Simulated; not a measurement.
**Cu: stress against strain**

Cu (fcc, Fm-3m, 11.957 Å³/atom and stress up to 0.01 GPa in the relaxed cell) under an equal strain ε in the (111) plane with the normal axis free, as in a coherent film. PBE in a plane-wave DFT program (PAW, default set), 420 eV, 31×31×31 Γ-centred mesh, Fermi-Dirac smearing 0.10 eV. Stress is positive for a compressed cell.

Here s stands for strain and y for stress xx.

```
strain (%)  stress xx (GPa)
----------  ---------------
-1.25                  3.67
-0.83                  2.37
-0.42                  1.16
0.00                   0.00
0.42                  -1.10
0.83                  -2.10
1.25                  -3.08
2.50                      ?
```

Task: Using a straight line, estimate the missing y at s = 2.50 from the other rows, showing the fit.

Result: Means: s 0, y 0.131. About the means, the sum of products is -13.097 and the sum of squares of s is 4.8556; the slope is their ratio. Least squares gives y = 0.131 - 2.6973·s. Residuals (row less fit): 0.167, 0.000, -0.104, -0.131, -0.098, 0.008, 0.161; standard error 0.135 (degrees of freedom: 5). The slope gives the biaxial elastic modulus of this plane = about 270 GPa. At the withheld row, y = 0.131 - 2.6973 × 2.50 = -6.612 GPa. The calculation gives -5.65 GPa, 0.962 GPa above the prediction (10.3 % of the range of y in the table). The row lies outside the fitted rows, so this is an extrapolation. From the scatter of the fitted rows alone, a prediction at this place has a standard error of 0.211 GPa, so the miss is 4.6 times that.

A polynomial of degree 2 through the 12 other runs of the series gives -5.58 there, so most of the miss is curvature that the fit leaves out. In a metal these values are sensitive to mesh and smearing; energies are taken to zero smearing, stresses follow the free energy. Rows are the converged runs of the series near zero and its far end; series whose fitted rows scatter by over a few per cent of the range, as at a crossing or softening among them, aren't shown in this form, nor equations of state whose B0' disagrees with the runs' pressures. Most that stay on the fit to the last digits aren't either.
